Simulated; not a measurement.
Fermi-surface figures of metals: Ag (Pm-3m) under several functionals (unnamed code without spin-orbit coupling). The PBE cell:

```yaml
crystal:
  lattice:
    - [2.75063, 0.00000, 0.00000]
    - [0.00000, 2.75063, 0.00000]
    - [0.00000, 0.00000, 2.75063]
  atoms:
    - { symbol: Ag, position: [0.00000, 0.00000, 0.00000] }
```

```json
[
 {"Functional": "PBE", "cell relaxed with": "PBE", "volume (Å³/atom)": "20.81", "density of states at the Fermi level per atom": "0.27 states/eV", "Drude plasma energy": "8.3 eV", "root-mean-square Fermi velocity": "14.2 ×10⁵ m/s", "resistivity times mean free path": "10.2 ×10⁻¹⁶ Ω·m²"},
 {"Functional": "PBEsol", "cell relaxed with": "PBEsol", "volume (Å³/atom)": "19.36", "density of states at the Fermi level per atom": "0.26 states/eV", "Drude plasma energy": "8.5 eV", "root-mean-square Fermi velocity": "14.5 ×10⁵ m/s", "resistivity times mean free path": "9.9 ×10⁻¹⁶ Ω·m²"},
 {"Functional": "r2SCAN", "cell relaxed with": "PBEsol", "volume (Å³/atom)": "19.36", "density of states at the Fermi level per atom": "?", "Drude plasma energy": "?", "root-mean-square Fermi velocity": "?", "resistivity times mean free path": "?"}
]
```

Question: Given the cheaper levels, estimate the r2SCAN row.

Answer: 
- r2SCAN, density of states at the Fermi level per atom: 0.25 states/eV
- r2SCAN, Drude plasma energy: 8.7 eV
- r2SCAN, root-mean-square Fermi velocity: 15.2 ×10⁵ m/s
- r2SCAN, resistivity times mean free path: 9.8 ×10⁻¹⁶ Ω·m²

For the density of states at the Fermi level per atom, PBE gives 0.27 states/eV and r2SCAN 0.25 states/eV: PBE lies 10 % above.

The PBE and r2SCAN rows stand on cells whose volumes differ by 7.5 %, so the difference holds the effect of the cell as well as that of the functional.

Metals at this level; values at 300 K, both spins, means over directions. As a rough test of the mesh, the PBE Fermi surface's area is 30.01 Å⁻² on the full mesh and 29.76 Å⁻² from every second k point. The product of resistivity and mean free path takes one path for all states. Spin-orbit coupling is left out.

Ag (Pm-3m) is not the form stable at room temperature and pressure; it is a hypothetical simple cubic cell.
